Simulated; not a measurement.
## SnO under a change: Sn → Ir

The reference is SnO in the litharge type structure (space group P4/nmm, No. 129; a = 3.7934 Å, c = 4.7643 Å; layered, stacked along the Cartesian z axis).

One thing is altered: every Sn is replaced by Ir; the structure is relaxed again.

All numbers come from DFT with r2SCAN+rVV10, PAW potentials and a 500 eV plane-wave cutoff, without spin-orbit coupling. Γ-centred 14×14×11 mesh, Fermi–Dirac width 0.05 eV, for the changed cell.

The volume per atom drops by 6.07 Å³ to 11.07 Å³ and the density rises by 9.088 g/cm³ (6.53 g/cm³ → 15.61 g/cm³). The c/a ratio drops by 0.016, from 1.256 to 1.240 and the space group remains P4/nmm (No. 129). The shortest interatomic distance falls by 0.122 Å (2.216 Å → 2.094 Å) and the band gap, only 0.009 eV in SnO at this level, closes: the bands of IrO overlap, as in a metal.

Final structure:

```
IrO
1.0
    3.29351     0.00000     0.00000
    0.00000     3.29351     0.00000
    0.00000     0.00000     4.08294
Ir O
2 2
Cartesian
  1.64675   0.00000   1.29375
  0.00000   1.64675   2.78919
  0.00000   0.00000   0.00000
  1.64675   1.64675   0.00000
```

Cost of the whole job for the changed cell (relaxation, final SCF and bands): around 9 core-minutes (rough).

Whether these cells are dynamically stable was not tested. As relaxed here, IrO is a hypothetical phase, not in the database extracts checked. Seeded moments were not kept for Sn → Ir. No Hubbard U is applied, and correlation can decide whether such a compound is a metal. All final runs are without spin polarisation. Real SnO is a semiconductor with an indirect gap, which this level of theory almost closes.
